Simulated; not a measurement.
**A computed series for InN: point defects**

Take a 16-atom supercell of InN in the zinc blende structure (space group F-43m, No. 216) at its relaxed geometry as the base.

```
InN
1.0
    0.00000     5.04898     5.04898
    5.04898     0.00000     5.04898
    5.04898     5.04898     0.00000
N In
8 8
Direct
  0.37500   0.37500   0.37500
  0.37500   0.37500   0.87500
  0.37500   0.87500   0.37500
  0.37500   0.87500   0.87500
  0.87500   0.37500   0.37500
  0.87500   0.37500   0.87500
  0.87500   0.87500   0.37500
  0.87500   0.87500   0.87500
  0.00000   0.00000   0.00000
  0.00000   0.00000   0.50000
  0.00000   0.50000   0.00000
  0.00000   0.50000   0.50000
  0.50000   0.00000   0.00000
  0.50000   0.00000   0.50000
  0.50000   0.50000   0.00000
  0.50000   0.50000   0.50000
```

One neutral defect a cell, atoms relaxed at fixed cell.

Computed with PBE (plane waves to 420 eV, PAW, no spin-orbit coupling).

| case | pressure | largest displacement of a host atom from its site in the perfect cell |
|---|---|---|
| perfect supercell | 0.0 GPa | – |
| H interstitial (started 2.19 Å from the nearest host atom), symmetric start | 1.5 GPa | 0.01 Å |
| In interstitial (started 2.06 Å from the nearest host atom) | ___ | ___ |
| In vacancy | 0.2 GPa | 0.16 Å |
| N interstitial (started 2.06 Å from the nearest host atom) | 8.7 GPa | 0.64 Å |

### Question
Some entries are withheld; estimate them.

### Answer

- In interstitial (started 2.06 Å from the nearest host atom), pressure: 16.9 GPa
- In interstitial (started 2.06 Å from the nearest host atom), largest displacement of a host atom from its site in the perfect cell: 0.20 Å

The cell is small, so the values are those of an ordered compound at a high defect concentration; dilute-limit values will differ. PBE gives the InN host no gap, though the real material is a semiconductor, and the 4×4×4 k-mesh is coarse for gapless cells. Defects with a symmetric start kept the site's symmetry and may sit on a saddle; the others started slightly shaken. The final runs are not spin-polarised. This is not the structure that InN has at room temperature and ambient pressure.

The program is a code for electronic structure.
